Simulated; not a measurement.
Surface energy of the (11-20) surface of hexagonal (lonsdaleite) Ge in its 1x1 cell, outermost plane spacing 2.03 Å in the ideal cut, worked from total energies, which count from the potentials' own zero.

All values below come from PBEsol, at the PBE geometry (plane waves to 420 eV, PAW).

Slab: 28 atoms, 12.2 Å thick at the start; k 4x4x1, smearing 0.025 eV, dipole-corrected; single point; on the structure that PBE left under its start's symmetry; no spin (no spin-polarised run to compare, though such a face may carry moments), no spin-orbit, no U. The slab shows no gap over 0.04 eV on its mesh.

```
quantity                                               value
-------------------------------------------  ---------------
slab, Ge28                                   -119090.5514 eV
bulk cell, Ge4, on the slab's in-plane mesh   -17013.8800 eV
area of one face                                   47.045 Å²
```

Question: What surface energy follows, as the mean over the slab's two faces?

Answer: the slab holds N = 7 bulk cells, so E(slab) − N·E(bulk) = 6.609 eV. Divided by 2A = 94.09 Å² this is 70.2 meV/Å², and with 1 eV/Å² = 16.02 J/m², γ = 1.13 J/m².
